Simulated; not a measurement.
Starting structure for H2 on the (111) surface of germanium (2x2 Ge adatom at T4; a constructed slab, bottom: 4 H on 4 bottom sites), one in a cell of 57 Å², started at the site 'over Ge at depth 1.5 Å'.

```yaml
crystal:
  lattice:
    - [8.14587, 0.00000, 0.00000]
    - [-4.07294, 7.05453, 0.00000]
    - [0.00000, 0.00000, 33.50000]
  atoms:
    - { symbol: Ge, position: [0.00000, 0.00000, 0.33721] }
    - { symbol: Ge, position: [0.50000, 0.00000, 0.33721] }
    - { symbol: Ge, position: [0.00000, 0.50000, 0.33721] }
    - { symbol: Ge, position: [0.50000, 0.50000, 0.33721] }
    - { symbol: Ge, position: [0.16667, 0.33333, 0.36203] }
    - { symbol: Ge, position: [0.66667, 0.33333, 0.36203] }
    - { symbol: Ge, position: [0.16667, 0.83333, 0.36203] }
    - { symbol: Ge, position: [0.66667, 0.83333, 0.36203] }
    - { symbol: Ge, position: [0.16726, 0.33274, 0.43637] }
    - { symbol: Ge, position: [0.66549, 0.33274, 0.43637] }
    - { symbol: Ge, position: [0.16726, 0.83451, 0.43637] }
    - { symbol: Ge, position: [0.66667, 0.83333, 0.43505] }
    - { symbol: Ge, position: [0.33333, 0.16667, 0.46255] }
    - { symbol: Ge, position: [0.83183, 0.16366, 0.46045] }
    - { symbol: Ge, position: [0.33634, 0.66817, 0.46045] }
    - { symbol: Ge, position: [0.83183, 0.66817, 0.46045] }
    - { symbol: Ge, position: [0.33333, 0.16667, 0.53774] }
    - { symbol: Ge, position: [0.82714, 0.15427, 0.53493] }
    - { symbol: Ge, position: [0.34573, 0.67286, 0.53493] }
    - { symbol: Ge, position: [0.82714, 0.67286, 0.53493] }
    - { symbol: Ge, position: [0.00149, 0.00075, 0.56398] }
    - { symbol: Ge, position: [0.49925, 0.00075, 0.56398] }
    - { symbol: Ge, position: [0.00000, 0.50000, 0.54781] }
    - { symbol: Ge, position: [0.49925, 0.49851, 0.56398] }
    - { symbol: Ge, position: [0.97630, 0.98815, 0.63988] }
    - { symbol: Ge, position: [0.51185, 0.98815, 0.63988] }
    - { symbol: Ge, position: [0.00000, 0.50000, 0.62053] }
    - { symbol: Ge, position: [0.51185, 0.52370, 0.63988] }
    - { symbol: Ge, position: [0.15863, 0.34137, 0.65603] }
    - { symbol: Ge, position: [0.68275, 0.34137, 0.65603] }
    - { symbol: Ge, position: [0.15863, 0.81725, 0.65603] }
    - { symbol: Ge, position: [0.66667, 0.83333, 0.67800] }
    - { symbol: H, position: [0.00082, 0.00041, 0.29069] }
    - { symbol: H, position: [0.49959, 0.00041, 0.29069] }
    - { symbol: H, position: [0.00000, 0.50000, 0.29070] }
    - { symbol: H, position: [0.49959, 0.49918, 0.29069] }
    - { symbol: Ge, position: [0.00000, 0.50000, 0.69946] }
    - { symbol: H, position: [0.11198, 0.34137, 0.73946] }
    - { symbol: H, position: [0.20528, 0.34137, 0.73946] }
```

All values below come from PBE with D3(BJ) dispersion (plane waves to 420 eV, PAW).

Model: 39-atom slab, 13.7 Å thick at the start with caps and adatoms under the adsorbate (thin: gaps and levels are the slab's own), 3x3x1 mesh, Fermi-Dirac 0.01 eV, dipole correction, 20 atoms held, the rest relaxed; no symmetry held; no spin (no spin-polarised run to compare, though such a face may carry moments), no spin-orbit, no U. Held atoms (counted from 1): 1, 2, 3, 4, 5, 6, 7, 8, 9, 10, 11, 12, 13, 14, 15, 16, 33, 34, 35, 36.

Which atoms move most when this structure relaxes, how far, and what energy is gained?

the energy falls by 0.44 eV. At the end no host atom lies within bonding distance. In D3-corrected PBE it is, or lies within 0.03 eV of, the lowest of the starts that converged. Moves over a fifth of the largest (Å, atoms counted from 1):

| atom | Δx | Δy | Δz |
|---|---|---|---|
| H39 | 1.95 | -1.31 | -0.19 |
| H38 | 2.07 | -0.98 | -0.41 |

Path of the relaxation:

```
step  E − E_final (eV)  largest force component (eV/Å)
----  ----------------  ------------------------------
1                0.443                           0.583
4                0.085                           0.108
9                0.027                           0.055
12               0.020                           0.149
15               0.011                           0.069
18               0.003                           0.045
23               0.000                           0.015
26               0.000                           0.022
```
